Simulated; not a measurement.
**What holes 2.0×10^21 cm⁻³ does to BaTiO3**

The reference is BaTiO₃ (space group Amm2, No. 38; a = 3.9497 Å, b = 5.6571 Å, c = 5.6778 Å).

It is then changed as follows: hole doping at 2.0×10^21 cm⁻³ (0.127 per cell), with a uniform compensating background at fixed cell and a 300 K Fermi–Dirac width.

All numbers come from PBEsol (plane waves to 420 eV, PAW, no spin-orbit coupling). k-mesh 12×12×12 (Γ-centred); smearing 0.0259 eV (Fermi–Dirac).

| quantity | base | changed | shift |
|---|---|---|---|
| gap between the host's bands | 2.15 eV | 2.20 eV | +0.05 eV |
| gap character | indirect, E₀ → Γ | indirect, A₀ → Γ | none (A₀ and E₀ are equivalent by symmetry) |
| Fermi level relative to the doped band's edge (positive inside the band; to 0.05 eV) | – | +0.10 eV | – |

Final structure:

```
BaTiO3
1.0
    3.94969     0.00000     0.00000
    0.00000     2.82856     2.83888
    0.00000    -2.82856     2.83888
Ba Ti O
1 1 3
Direct
  0.00000   0.00288   0.00288
  0.50000   0.51595   0.51595
  0.50000   0.98172   0.49065
  0.50000   0.49065   0.98172
  0.00000   0.48868   0.48868
```
Cell charge +0.126863.

Charged cell with a jellium background: band edges are those of the host's band count, energies are not comparable with the neutral cell, and many-body gap narrowing is missing. Whether these cells are dynamically stable was not tested. All final runs are without spin polarisation. This is not the structure that BaTiO3 has at room temperature and ambient pressure.

The program is a quantum-chemistry and plane-wave code.
